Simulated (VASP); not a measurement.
**GaSb: energy against the displacement of an atom**

GaSb (zinc blende, F-43m, 27.682 Å³/atom and stress up to 0.12 GPa in the relaxed cell, cube axes along x, y and z) under a displacement u of the Sb atom at (1.513, 1.513, 1.513) Å, one of 2 in the cell, and of all its periodic images, along (0, 0, 1). LDA in VASP (plane waves, PAW), 480 eV, 10×10×10 Γ-centred mesh, Gaussian smearing 0.05 eV; the cell and the other atoms are held.

Here q stands for square of the displacement and y for E less E0.

| square of the displacement (Å²) | E less E0 (meV/cell) |
|---|---|
| 0.0000 | 0.0 |
| 0.0004 | 1.7 |
| 0.0016 | 6.7 |
| 0.0049 | 20.5 |
| 0.0324 | ? |

### Question
Using a straight line, estimate the missing y at q = 0.0324 from the other rows, showing the fit.

### Answer
Means: q 0.0017250, y 7.22. About the means, the sum of products is 0.061997 and the sum of squares of q is 1.4827e-5; the slope is their ratio. Least squares gives y = 0.01 + 4181·q. Residuals (row less fit): -0.01, 0.02, 0.00, 0.00; standard error 0.01 (degrees of freedom: 2). By symmetry the energy is the same for u and −u. Twice the slope is the force constant of this zone-centre displacement, 8.362 ± 0.008 eV/Å². At the withheld row, y = 0.01 + 4181 × 0.0324 = 135.47 meV/cell. The calculation gives 133.9 meV/cell, 1.57 meV/cell below the prediction (1.2 % of the range of y in the table). The row lies outside the fitted rows, so this is an extrapolation. The scatter of the fitted rows lies at the last printed digit.

A polynomial of degree 2 through the 6 other runs of the series gives 134.7 there. This level leaves no gap over 0.05 eV at displacement 0.040, 0.180 Å. Spin-orbit coupling is left out, which can shift these values for the heavy elements here. Rows are the converged runs of the series near zero and its far end, less any whose ions stayed unrelaxed beside relaxed ones; series whose fitted rows scatter by over a few per cent of the range, as at a crossing or softening among them, aren't shown in this form. Most that stay on the fit to the last digits aren't either.
